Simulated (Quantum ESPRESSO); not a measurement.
# Born charges and dielectric constant against the k-mesh for CdTe (F-43m, 2 atoms in the cell)

```
CdTe
1.0
    0.00000     3.24972     3.24972
    3.24972     0.00000     3.24972
    3.24972     3.24972     0.00000
Cd Te
1 1
Cartesian
  0.00000   0.00000   0.00000
  1.62486   1.62486   1.62486
```

Base method: PBE, SSSP 1.1.2 efficiency (PBE) pseudopotentials (plane waves; Quantum ESPRESSO).

Base settings: ecutwfc = 45 Ry; ecutrho = 360 Ry; occupations = smearing; smearing = fd; degauss = 0.0036749 Ry; potentials = {Cd: Cd.pbe-dn-rrkjus_psl.0.3.1.UPF, Te: Te_pbe_v1.uspp.F.UPF}; K_POINTS = automatic 3 3 3 0 0 0; conv_thr = 1e-10 Ry; mixing_beta = 0.4.

**Born charges and dielectric constant from zone-centre phonon runs, against the mesh**

In this ladder: occupations = fixed; smearing = default; degauss = default; nbnd = 11; ph.x.tr2_ph = 1e-14; ph.x.fildyn = dyn.G; ph.x.epsil = true; dynmat.x.fildyn = dyn.G; dynmat.x.asr = simple.

Only quantities that move along the ladder and can be compared are tabulated.

```tsv
K_POINTS	largest Born charge (mean of the diagonal) (e)	mean ε∞
automatic 5 5 5 0 0 0	2.603	15.090
automatic 7 7 7 0 0 0	2.297	10.629
automatic 10 10 10 0 0 0	2.212	9.154
automatic 13 13 13 0 0 0	2.197	8.837
```

Coarsest K_POINTS that holds the largest Born charge (mean of the diagonal) within 0.05 e of the last step, with all finer ones: automatic 10 10 10 0 0 0; the step before is off by 0.099 e.

Coarsest K_POINTS that holds the mean ε∞ within 0.5 : not settled: the last two steps still differ by 0.32 , over half the tolerance, so the ladder does not show it.

The dielectric constant is not shown to be converged to 2 % within this ladder.

**The dielectric constant against the mesh**

In this ladder: occupations = fixed; smearing = default; degauss = default; nbnd = 11; ph.x.tr2_ph = 1e-14; ph.x.trans = false; ph.x.epsil = true; ph.x.zeu = true.

Only quantities that move along the ladder and can be compared are tabulated.

| K_POINTS | largest Born charge (mean of the diagonal) (e) | mean ε∞ |
|---|---|---|
| automatic 3 3 3 0 0 0 | 4.476 | 43.660 |
| automatic 5 5 5 0 0 0 | 2.603 | 15.090 |
| automatic 7 7 7 0 0 0 | 2.297 | 10.629 |
| automatic 13 13 13 0 0 0 | 2.197 | 8.837 |

Coarsest K_POINTS that holds the largest Born charge (mean of the diagonal) within 0.05 e: not settled: the last two steps still differ by 0.099 e, over half the tolerance, so the ladder does not show it.

Coarsest K_POINTS that holds the mean ε∞ within 0.5 : not settled: the last two steps still differ by 1.8 , over half the tolerance, so the ladder does not show it.

The dielectric constant is not shown to be converged to 2 % within this ladder.

On the base run: the starting cell has typed, rounded lattice constants, without a prior relaxation at this level. Its lattice was rescaled by up to half a per cent.
